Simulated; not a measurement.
# InP under a change: uniaxial strain ε_zz = +3.12 %

Base system: InP in the zinc blende structure (space group F-43m, No. 216; a = 5.879 Å). Axes: x, y, z lie along the cube axes.

Now apply this change: the cell is stretched by 3.12 % along z with no lateral relaxation; the atoms relax in the strained cell.

All numbers come from PBEsol (PAW, spin-orbit coupling left out), earlier PAW set. Settings: 10×10×10 k-points, 0.05 eV Fermi–Dirac smearing.

| quantity | base | changed | shift |
|---|---|---|---|
| volume per atom | 25.40 Å³ | 26.19 Å³ | +0.79 Å³ |
| space group | F-43m (No. 216) | I-4m2 (No. 119) | – |
| energy relative to the base (free energy F) | 0 meV/atom | +7.1 meV/atom | +7.1 meV/atom |
| band gap | 0.57 eV | 0.35 eV | -0.22 eV |
| gap character | direct at Γ | direct at Γ | – |
| electron mass | 0.045 mₑ (at Γ) | 0.039 mₑ along z, 0.030 mₑ across (at Γ) | – |
| valence-band top at Γ (three highest levels, from the VBM) | 0.00, 0.00, 0.00 eV | 0.00, 0.00, -0.15 eV | – |
| valley order (the lowest conduction-band minima on the path, energy above the VBM, named in the base's zone) | Γ 0.57 eV; L along ⟨111⟩ 1.38 eV; X along ⟨100⟩ 1.65 eV | Γ 0.35 eV; L along [111] 1.24 eV; X along [010] 1.60 eV; X along [001] 1.76 eV | – |
| stress (xx, yy, zz, yz, xz, xy; compression positive) | – | (-1.46, -1.46, -2.85, 0.00, 0.00, 0.00) GPa | – |

Final structure:

```
InP
1.0
    0.00000     2.93939     3.03110
    2.93939     0.00000     3.03110
    2.93939     2.93939     0.00000
P In
1 1
Cartesian
  4.40908   4.40908   4.54664
  0.00000   0.00000   0.00000
```

Masses are band curvatures over ±0.01 Å⁻¹ around the edge. No phonon test of stability was made. Labels are those of the standard path for the cell's own space group.
